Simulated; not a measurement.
The parent structure is CdO in the rock salt structure (space group Fm-3m, No. 225; a = 4.768 Å).

(Cell as relaxed with PBE.)

Levels (PAW, earlier PAW set): PBE (420 eV, without spin-orbit coupling); r2SCAN (500 eV, spin-orbit coupling left out).

Each level relaxes its own structure.

| base | PBE | r2SCAN |
|---|---|---|
| volume per atom | 13.55 Å³ | 13.05 Å³ |
| lattice parameter a | 4.768 Å | 4.708 Å |

Modification: a fraction x = 0.75 of the O sites is given to Se, ordered in a cell of 8 atoms (starting symmetry Pm-3m) and fully relaxed.

```json
[
 {"quantity": "mixing energy (to 0.01 eV only: unlike meshes or grids) (against an end that may be hypothetical)", "PBE": "+0.18 eV/atom", "r2SCAN": "(withheld)"},
 {"quantity": "deviation of the volume from the linear (Vegard-type) interpolation", "PBE": "+1.5 %", "r2SCAN": "(withheld)"},
 {"quantity": "shortest interatomic distance", "PBE": "2.777 Å", "r2SCAN": "(withheld)"}
]
```

Question: Predict the r2SCAN column.

Answer: 
- mixing energy (to 0.01 eV only: unlike meshes or grids) (against an end that may be hypothetical), r2SCAN: +0.21 eV/atom
- deviation of the volume from the linear (Vegard-type) interpolation, r2SCAN: +1.3 %
- shortest interatomic distance, r2SCAN: 2.749 Å

PBE's mixing energy lies 0.03 eV/atom below r2SCAN's; PBE's deviation of the volume from the linear lies 0.2 % above r2SCAN's; PBE's shortest interatomic distance lies 0.028 Å above r2SCAN's (1.0 %). Neither level is exact; r2SCAN is the comparison here, not a measurement.

Each cell is one ordered arrangement of few atoms, which overstates ordering effects compared with a random alloy. Whether these cells are dynamically stable was not tested. All final runs are without spin polarisation. This is not the structure that CdSe has at room temperature and ambient pressure.
